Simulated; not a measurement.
Take InSb in a hypothetical rock salt structure (space group Fm-3m, No. 225) as the base; at ambient conditions InSb is zinc blende.

```
InSb
1.0
    0.00000     3.04388     3.04388
    3.04388     0.00000     3.04388
    3.04388     3.04388     0.00000
Sb In
1 1
Cartesian
  0.00000   0.00000   0.00000
  3.04388   3.04388   3.04388
```

Cartesian axes are those of the cell as printed.

Computed with r2SCAN, PAW, 500 eV (no spin-orbit coupling).

Base values:

- Pressure: 0.0 GPa
- Shortest interatomic distance: 3.044 Å
- Space group: Fm-3m (No. 225)

Now apply this change: biaxial strain −0.27 %, plane normal [001] (Cartesian); in-plane dimensions clamped, the cell height along the normal and the atoms free.

Problem. Predict the new pressure, shortest interatomic distance and space group.

Solution. The pressure goes from zero to 0.3 GPa; the shortest interatomic distance decreases by 0.008 Å (3.044 Å → 3.036 Å); the space group goes from Fm-3m (No. 225) to I4/mmm (No. 139).

No symmetry-breaking start was tried, so stability is untested.
